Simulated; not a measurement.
# A short convergence ladder for Sr₂H₅Rh (I4mm, 8 atoms in the cell)

```
CELL_PARAMETERS angstrom
     -2.68171     2.68171     3.89768
      2.68171    -2.68171     3.89768
      2.68171     2.68171    -3.89768
ATOMIC_POSITIONS crystal
  Sr 0.74937 0.24937 0.50000
  Sr 0.24937 0.74937 0.50000
  H  0.77278 0.21576 0.00000
  H  0.21576 0.21576 0.44298
  H  0.21576 0.77278 0.00000
  H  0.77278 0.77278 0.55702
  H  0.23950 0.23950 0.00000
  Rh 0.00769 0.00769 0.00000
```

Base method: LDA (PW92), default PAW files made with PBE (plane waves).

Base settings: basis.ecutwfc = 420 eV; kpoints.mp_grid.grid = 7 7 7; hamiltonian.xc = lda; hamiltonian.pseudopotentials = {kind: paw} (the program's default PAW files); scf.occupations.method = fixed.

**The force threshold of a relaxation**

On Sr₂H₅Rh (I4mm, 8 atoms in the cell): one atom moved by 0.15 angstrom.

In this ladder: relax = atoms.

The mesh stays at the base's, so the ladder's end is converged at best in this setting alone.

Only quantities that move along the ladder and can be compared are tabulated.

```csv
relax.f_tol,largest force left (eV/Å),relaxation steps
0.2 eV/Å,0.0528,3
0.05 eV/Å,0.0181,4
0.02 eV/Å,0.0181,4
0.001 eV/Å,0.0003,6
```

Coarsest relax.f_tol that holds the largest force left within 0.02 eV/Å: 0.05 eV/Å, which leaves 0.0181 eV/Å. A leftover force is judged against zero, and a step can land well below the threshold that was asked for.

On the base run: the starting cell comes from a database of computed structures (which also holds hypothetical and non-ambient phases and stackings), without a prior relaxation at this level. Its lattice was rescaled by up to half a per cent. In the base run, with a pressure of about -4 GPa the cell is away from its equilibrium volume at this level.

Keys are those of the program.
